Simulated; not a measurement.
For C11b WSi₂, RPBE (PAW) gives:

```
Property                   Value
------------------  ------------
lattice constant a       3.243 Å
c axis length            7.897 Å
bulk modulus             211 GPa
cohesive energy     5.69 eV/atom
```

Question: What does r²SCAN (PAW) give for the same quantities?

Answer: 
- lattice constant a: 3.211 Å (decreases by 1.0 %)
- lattice parameter c: 7.804 Å (shrinks by 1.2 %)
- bulk modulus: 232 GPa (grows by 10.0 %)
- cohesive energy: 6.08 eV/atom (rises by 0.39 eV/atom)

For comparison: lattice constant a 3.214 Å (measured, temperature not stated, not corrected to a static lattice; as tabulated in Pavlosiuk et al. (2022), arXiv:2202.05362); lattice parameter c 7.831 Å (measured, temperature not stated, not corrected to a static lattice; as tabulated in Pavlosiuk et al. (2022), arXiv:2202.05362).

Changes are worked out from the printed values.

Unless a cell is named, each level is at its own relaxed cell (RPBE 13.84, r²SCAN 13.42 Å³/atom).

Levels without +SOC leave out spin–orbit coupling, which shifts energies and cells of such heavy elements.

The program's density-functional and Hartree–Fock values are scalar-relativistic unless marked +SOC, with PAW data made under PBE.
